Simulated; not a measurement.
# What pressure 0.3 GPa does to LuNi2B2C

Start from LuNi2B2C (space group I4/mmm, No. 139; a = 3.426 Å, c = 10.479 Å; non-magnetic; a cell from a computed database, its experimental status unchecked).

The change: a hydrostatic pressure of 0.3 GPa.

The values are results of PBEsol, without spin-orbit coupling, not measurements. k-mesh 15×15×15 (Γ-centred); smearing 0.05 eV (Fermi–Dirac).

```tsv
quantity	base	changed	shift
volume per atom	10.25 Å³	10.24 Å³	-0.01 Å³
density	8.80 g/cm³	8.81 g/cm³	+0.01 g/cm³
c/a ratio	3.059	3.059	0.000
shortest interatomic distance	2.813 bohr	2.812 bohr	-0.001 bohr
enthalpy H = E + PV relative to the base's energy	–	+0.02 eV/atom	–
band gap	zero	zero	–
```

Final structure:

```xyz
6
Lattice="-1.7122 1.7122 5.2377 1.7122 -1.7122 5.2377 1.7122 1.7122 -5.2377" Properties=species:S:1:pos:R:3 pbc="T T T"
Lu     0.0000     0.0000     0.0000
Ni     0.0000     1.7122     2.6188
Ni     1.7122     0.0000     2.6188
B      0.0000     0.0000     3.7494
B      0.0000     0.0000     6.7259
C      0.0000     0.0000     5.2377
```

Load acts through the strain it causes; cell and atoms are relaxed under it. No phonon test of stability was made. Seeded moments were not kept for the base. The final runs are not spin-polarised. An odd electron count without spin: LuNi2B2C. LuNi2B2C has a high density of states at the Fermi level and may be magnetic at this level.
